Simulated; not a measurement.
We consider antifluorite Rb₂S, described by PBEsol-D3(BJ) (PAW).

Run with plane-wave cutoff 520 eV, 8×8×8 k mesh, Fermi–Dirac smearing 0.01 eV, scalar-relativistic PAW data made under PBE.

A third-order Birch–Murnaghan fit to the energies gives V0 = 35.492 Å³/atom, B0 = 20.2 GPa, B′ = 4.5.

| V (Å³/atom) | P (GPa) |
|---|---|
| 33.361 | [?] |
| 34.071 | 0.906 |
| 34.781 | 0.428 |
| 35.491 | 0.000 |
| 36.201 | [?] |
| 36.911 | [?] |
| 37.620 | [?] |

Estimate the withheld pressures from this fit; the answers are the runs' own values.


- 33.361, P (GPa): 1.439
- 36.201, P (GPa): -0.383
- 36.911, P (GPa): -0.726
- 37.620, P (GPa): -1.034

The formula P = (3/2) B0 (x^(7/3) − x^(5/3)) [1 + (3/4)(B′ − 4)(x^(2/3) − 1)] with x = V0/V meets the computed pressures within 0.01 GPa when these rounded values are put in.

Cost on a shared machine: roughly 30 core-seconds.
